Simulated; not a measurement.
The starting structures come from a database of crystals and need not be the phases stable at ambient conditions.

 Where the default PAW files enter, the runs use the earlier of the program's two default sets.

By PBEsol, the system below comes out a metal.

Number of open channels of spin up (imposed ferromagnetic order) at the Fermi level over the two-dimensional zone of Fe₂Ge (P6_3/mmc, not sure to be the ambient phase, 6 atoms a cell, 12.3 Å³ an atom, -9 GPa at this level), current along the normal of (001), in fractions of the in-plane reciprocal vectors; no spin-orbit coupling.

Computed with PBEsol (plane waves, PAW).

```
|333333399933333333333366633333|
|333333333333333333333666666333|
|333333999999993333333666666663|
|333339999999999933333366666663|
|333999999999999999933366666666|
|993999996666666999993996666666|
|393999966333333366999939336663|
|333999963333333333699993333333|
|333999963333333333369999333333|
|333999963333300333336999933333|
|333339966333000000333669933333|
|333339996333300000333369993333|
|333333996633300000033366993333|
|333333999633330000033336999333|
|333333399996333333333336999933|
|333333339999633333333336999933|
|336663393999966333333366999939|
|966666699399996663333666999939|
|366666666333999999999999999933|
|336666666333333999999999993333|
|336666666633333339999999933333|
|333666666633333333999999933333|
|333333666333333333333999333333|
|333333399333333333333399333333|
```
Scale: ten equal steps from 0 (start of '0') to 3 (end of '9'), in the order '0123456789'; x runs from -0.500 to 0.467, y from -0.500 (bottom) to 0.467 (top).

The cell's area is 14.79 Å². Estimate the mean number of channels and the conductance per area of one spin.

Mean 1.69 channels, 3 % of the zone closed; G/A = 3.874 × 10⁻⁵ S × 1.69 / 14.79 Å² = 0.44 × 10¹⁵ S/m².
